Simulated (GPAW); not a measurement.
A short convergence ladder for Nb (Im-3m, 1 atom in the cell)

```
CELL_PARAMETERS angstrom
     -1.65825     1.65825     1.65825
      1.65825    -1.65825     1.65825
      1.65825     1.65825    -1.65825
ATOMIC_POSITIONS crystal
  Nb 0.00000 0.00000 0.00000
```

Base method: PBE, GPAW PAW datasets PBE (gpaw-data 1.0.1) (plane waves; GPAW).

Base settings: mode = pw; ecut = 600 eV; xc = PBE; kpts = 10 10 10; mesh shift (steps) = 0 0 0; occupations.name = fermi-dirac; occupations.width = 0.1 eV; nbands = -7; convergence.density = 1e-05 e/electron; symmetry.symmorphic = false.

The count of work is k-points × plane waves × bands × iterations; it is no time. Core times come from one kind of shared machine, to one figure; runs under 30 s give none.

**The size of a vacancy's supercell**

On Nb (Im-3m, 2 atoms in the cell), and larger cells.

Steps: 2 x 1 x 1 supercell, one Nb atom taken out, nothing relaxed; 2 x 2 x 1 supercell, one Nb atom taken out, nothing relaxed; and so on, with the mesh thinned in proportion.

Only quantities that move along the ladder and can be compared are tabulated.

```tsv
atoms	unrelaxed vacancy energy (eV)	count of work / last	core time / last (rough)
2	2.275	0.94	0.9
4	2.729	2.0	2
8	2.877	1.0	1
```

Smallest size that holds the unrelaxed vacancy energy within 0.1 eV: not settled: the last two steps still differ by 0.15 eV, over half the tolerance, so the ladder does not show it.

On the base run: the starting cell has typed, rounded lattice constants, without a prior relaxation at this level. Its lattice was rescaled by up to half a per cent. Spin polarisation is off.
